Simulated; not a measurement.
Si under load (space group Imma), r2SCAN with spin-orbit coupling, rigid bands. Condition of this run: uniaxial stress along [110] of -1.8 GPa (compression positive) (the target of the relaxation). Band gap 0.64 eV, N_c = 1.16e19 cm⁻³ and N_v = 9.70e18 cm⁻³ at 300 K, conductivity masses along z (a = (0.02, 2.73, 2.70) Å; b = (2.73, 0.02, 2.70) Å; c = (2.75, 2.75, 0.00) Å) of 1.11 mₑ (electrons) and 0.338 mₑ (holes). Take k_BT = 0.02585 eV.

**Question.** Find the intrinsic carrier density and the intrinsic Fermi level.

**Answer.** n_i = √(N_c N_v) exp(−E_g/2k_BT) = 1.06e19 × exp(−12.38) = 4.5e13 cm⁻³. The level lies (k_BT/2) ln(N_v/N_c) = -2 meV from mid-gap (positive towards the conduction band). Each 0.1 eV added to the gap lowers n_i by a factor of 6.9.

**Question.** What thermal injection velocity √(2k_BT/πm) limits a ballistic channel along the direction named?

**Answer.** 5.11e6 cm/s for electrons and 9.25e6 cm/s for holes, a ratio of √(m_h/m_e) = 0.552, for dilute carriers.

**Question.** What built-in voltage has an abrupt junction with N_A = 1e16 and N_D = 1e18 cm⁻³, all dopants ionised?

**Answer.** V_bi = E_g/e − (k_BT/e) ln(N_c N_v/(N_A N_D)) = 0.64 − 0.02585 × 9.33 = 0.40 V, for the computed gap.

Rigid bands with the computed gap; masses take one relaxation time for all states. Geometry: cell and atoms relaxed with PBEsol.
